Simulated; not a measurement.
**O on the 1x1 (110) surface of zinc-blende InP (cut with top plane In + P), one in a 2x1 cell, started at the site 'bridge In-P (span 5.2 Å)'**

Level of theory: r2SCAN, at the PBE geometry and the start's symmetry (plane waves to 500 eV, PAW).

Slab: 21 atoms, 8.9 Å thick at the start under the adsorbate (thin: gaps and levels are the slab's own); k 3x4x1, smearing 0.01 eV, dipole-corrected; single point; no symmetry held, on the structure that PBE left; spin-polarised, no spin-orbit, no U, no dispersion correction. The starting moment vanished. The program's check for a lower electronic state was not made. At the end it is bonded to P. In PBE it is, or lies within 0.03 eV of, the lowest of the starts that converged; the order may differ at this level.

| Quantity | Result |
|---|---|
| adsorption energy against ½ O2(g) at the same level | -1.66 eV |
| change of the step from the bottom to the top vacuum level, against the clean slab | 0.79 eV |
| height of the binding atom over the mean of the host atoms within 0.3 Å of the top one | 2.020 bohr |
| magnetic moment of the cell | 0.00 μB |
| nearest host atoms of the binding atom | P at 1.52 Å, In at 3.43 Å, In at 3.55 Å |
| note | the adsorbate left its starting site by 1.8 Å |
| cost | very roughly 14 core-minutes |

A negative adsorption energy means that the adsorbate is more stable on the surface than in its reference.
